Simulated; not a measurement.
Results of r²SCAN-D4 (PAW) for TlF (Pbcm, No. 57).

Numerical settings: plane-wave cutoff 500 eV, 8×8×8 k mesh, gaussian smearing 0.02 eV, scalar-relativistic PAW data made under PBE.

Cell (relaxed at this level):

```
CELL_PARAMETERS angstrom
      6.17904     0.00000     0.00000
      0.00000     5.60494     0.00000
      0.00000     0.00000     5.19264
ATOMIC_POSITIONS crystal
  Tl 0.25170 0.50583 0.25000
  Tl 0.74830 0.49417 0.75000
  Tl 0.25170 0.99417 0.75000
  Tl 0.74830 0.00583 0.25000
  F  0.86146 0.57118 0.25000
  F  0.13854 0.42882 0.75000
  F  0.86146 0.92882 0.75000
  F  0.13854 0.07118 0.25000
```

Question: Estimate the band gap that the calculation returns.

Answer: 
- band gap = 3.47 eV (on the SCF k mesh)

Note: a distance lies near a switch of the dispersion term, which can move the cell.

Spin–orbit coupling is not included; with these elements it can move the gap by several tenths of an eV or more.

Computed values are for the static lattice.

Cost on a shared machine: very roughly 23 core-minutes.

The program is a quantum-chemistry and plane-wave code.
